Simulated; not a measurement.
Results of PBEsol (plane waves, PAW) for TbFe2 (Fd-3m, No. 227; structure not from a measured cell).

Numerical settings: plane-wave cutoff 500 eV, 14×14×14 k mesh, Fermi–Dirac smearing 0.1 eV, spin-polarised start, scalar-relativistic PAW data made under PBE.

Cell (relaxed at this level):

```cif
data_Fe4Tb2
_chemical_formula_sum 'Tb2 Fe4'
_space_group_name_H-M_alt 'P 1'
_space_group_IT_number 1
_cell_length_a 4.98749
_cell_length_b 4.98749
_cell_length_c 4.98749
_cell_angle_alpha 60.000
_cell_angle_beta 60.000
_cell_angle_gamma 60.000
loop_
_space_group_symop_operation_xyz
  'x, y, z'
loop_
_atom_site_label
_atom_site_type_symbol
_atom_site_fract_x
_atom_site_fract_y
_atom_site_fract_z
_atom_site_occupancy
Tb1 Tb 0.50000 0.50000 0.50000 1
Tb2 Tb 0.75000 0.75000 0.75000 1
Fe1 Fe 0.62500 0.12500 0.12500 1
Fe2 Fe 0.12500 0.12500 0.62500 1
Fe3 Fe 0.12500 0.62500 0.12500 1
Fe4 Fe 0.12500 0.12500 0.12500 1
```

Q: What does this level give for the magnetic moment (largest site, within a sphere)?

A: 
magnetic moment (largest site, within a sphere): 6.21 μB

The run finds no gap.

Note: the magnetic order was assumed, not searched for or taken from measurement; the relaxation could not lower the start's symmetry, so the cell can be a saddle point above a distorted one; the 4f shell is treated without U or exact exchange, so its levels and filling can be wrong.

Moments are spin moments.

Spin–orbit coupling is not included.
